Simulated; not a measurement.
# A computed series for Al3Ni: pressure series

The parent structure is Al3Ni (space group Pnma, No. 62; a = 6.583 Å, b = 7.317 Å, c = 4.769 Å; non-magnetic; a cell from a computed database, its experimental status unchecked).

Cell and atoms are relaxed at each pressure.

Method: PBEsol/PAW, no spin-orbit coupling.

| P (GPa) | V (Å³/atom) |
|---|---|
| -2.00 | 14.604 |
| -0.99 | 14.476 |
| 0.30 | 14.322 |
| 0.70 | 14.276 |
| 1.49 | 14.186 |
| 3.00 | 14.024 |
| 5.00 | 13.822 |
| 7.50 | 13.590 |
| 10.00 | 13.376 |

Question: Fit a third-order Birch–Murnaghan equation of state.

Answer: Least squares on P(V) = (3B₀/2)[(V₀/V)^(7/3) − (V₀/V)^(5/3)]·[1 + (3/4)(B₀′ − 4)((V₀/V)^(2/3) − 1)] gives V₀ = 14.36 Å³/atom, B₀ = 122 GPa and B₀′ = 4.3.

Load acts through the strain it causes; cell and atoms are relaxed under it. Stability against distortions was not tested. Competing high-pressure phases were not computed. Seeded moments were not kept for the base. The final runs are not spin-polarised.
